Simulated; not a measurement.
## Short convergence ladders for LiC (Immm, 4 atoms in the cell)

```
CELL_PARAMETERS angstrom
     -1.80474     2.41300     2.67871
      1.80474    -2.41300     2.67871
      1.80474     2.41300    -2.67871
ATOMIC_POSITIONS crystal
  Li 0.73931 0.23931 0.50000
  Li 0.26069 0.76069 0.50000
  C  0.86974 0.00000 0.86974
  C  0.13026 0.00000 0.13026
```

Base method: LDA (PW92), default PAW files made with PBE (plane waves).

Base settings: basis.ecutwfc = 420 eV; kpoints.mp_grid.grid = 9 9 9; hamiltonian.xc = lda; hamiltonian.pseudopotentials = {kind: paw} (the program's default PAW files); scf.occupations.method = fermi_dirac; scf.occupations.width = 0.02 eV.

Core times come from one kind of shared machine, to one figure; runs under 30 s give none.

**Zone-centre phonons against the SCF threshold**

In this ladder: scf.occupations.method = fixed; scf.occupations.width = default; phonons.method = dfpt; phonons.dielectric = true; phonons.rigid_motions = translations.

The mesh stays at the base's, so the ladder's end is converged at best in this setting alone.

Only quantities that move along the ladder and can be compared are tabulated.

ε∞ and Born charges come from denser meshes that the program picks itself.

| scf.convergence.dr2_threshold | largest Born charge (mean of the diagonal) (e) | core time / last (rough) |
|---|---|---|
| 0.001 eV | 0.945 | 0.3 |
| 1e-05 eV | 0.930 | 0.5 |
| 1e-07 eV | 0.930 | 0.5 |
| 1e-09 eV | 0.930 | 0.7 |
| 1e-11 eV | 0.930 | 1 |

Coarsest scf.convergence.dr2_threshold that holds the largest Born charge (mean of the diagonal) within 0.005 e of the last step, with all finer ones: 1e-05 eV; the step before is off by 0.014 e.

**The dielectric constant against shifted meshes**

In this ladder: scf.occupations.method = fixed; scf.occupations.width = default; kpoints.mp_grid.shift = 0.5 0.5 0.5; dielectric = true; dielectric.field_mesh = kpoints.

Only quantities that move along the ladder and can be compared are tabulated.

```tsv
kpoints.mp_grid.grid	mean ε∞	core time / last (rough)
3 3 3	3.256	–
5 5 5	3.363	–
7 7 7	3.372	0.09
11 11 11	3.373	0.3
17 17 17	3.373	1
```

Coarsest kpoints.mp_grid.grid that holds the mean ε∞ within 0.05 of the last step, with all finer ones: 5 5 5; the step before is off by 0.12.

On the base run: the starting cell comes from a database of computed structures (which also holds hypothetical and non-ambient phases and stackings), without a prior relaxation at this level. Its lattice was rescaled by up to half a per cent. In the base run, with a pressure of about -4 GPa the cell is away from its equilibrium volume at this level.

Keys are those of the program.
